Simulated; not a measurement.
Consider the formation energy of CeNiAsO (P4/nmm) from the elements. Reaction: As (R-3m) + Ce (fcc) + Ni (fcc) + 1/2 O2 (gas) → CeNiAsO (P4/nmm). Negative: the products are lower in energy. The value is per atom of the solid.

CeNiAsO (P4/nmm), 8 atoms in the cell; this is a cell whose start was taken from, or built on, an entry of a structure database, and that this text hasn't matched to a measured one; spin state with PBE: no moments, k-point mesh 8×8×4 on the run's own vectors.
```yaml
crystal:
  lattice:
    - [3.96726, 0.00000, 0.00000]
    - [0.00000, 3.96726, 0.00000]
    - [0.00000, 0.00000, 7.87270]
  atoms:
    - { symbol: Ce, position: [0.00000, 0.50000, 0.84497] }
    - { symbol: Ce, position: [0.50000, 0.00000, 0.15503] }
    - { symbol: Ni, position: [0.00000, 0.00000, 0.50000] }
    - { symbol: Ni, position: [0.50000, 0.50000, 0.50000] }
    - { symbol: As, position: [0.00000, 0.50000, 0.34340] }
    - { symbol: As, position: [0.50000, 0.00000, 0.65660] }
    - { symbol: O, position: [0.00000, 0.00000, 0.00000] }
    - { symbol: O, position: [0.50000, 0.50000, 0.00000] }
```

As (R-3m), 2 atoms in the cell, k-point mesh 12×12×12 on the run's own vectors. Conventional cell: a = b = 3.7838 Å, c = 10.1036 Å, α = β = 90.00°, γ = 120.00°.

Ce (fcc, Fm-3m), 1 atom in the cell; spin state with PBE: no moments, k-point mesh 22×22×22 on the run's own vectors. Conventional cell: a = 4.606 Å, b = 4.606 Å, c = 4.606 Å, α = 90.00°, β = 90.00°, γ = 90.00°.

Ni (fcc, Fm-3m), 1 atom in the cell; spin state with PBE: net moment 0.6 μB a cell, k-point mesh 30×30×30 on the run's own vectors. Conventional cell: a = b = c = 3.480 Å, α = β = γ = 90.00°.

An isolated O2 molecule (triplet) in a box of 11 × 11 × 13 Å.

Computed with an electronic-structure code (plane waves, PAW), the program's default PAW set, cutoff 420 eV. The structures are at rest with PBE+D3(BJ); other levels are single points on them. Neutral cells; Fermi-Dirac smearing of at most 0.10 eV in the solids, energies taken to zero width. The lattices are those relaxed with PBE+D3(BJ), so at other levels the solids can be strained. A dispersion term (D3(BJ), or D4 for r2SCAN) was computed beside these levels and is taken off wherever the name lacks it. Nuclei at rest; no vibrational terms. Cells are local rest points, mostly with their start's symmetry. Spin-orbit coupling is left out. The d electrons get no Hubbard U. Runs with 4f elements can settle in higher electronic states, so these values are less sure. Spin states are those reached from the starting moments, not proven ground states.

**Question.** What value does PBE give?

**Answer.** -1.88 eV/atom, for As (R-3m) + Ce (fcc) + Ni (fcc) + 1/2 O2 (gas) → CeNiAsO (P4/nmm).

The program is an electronic-structure code.
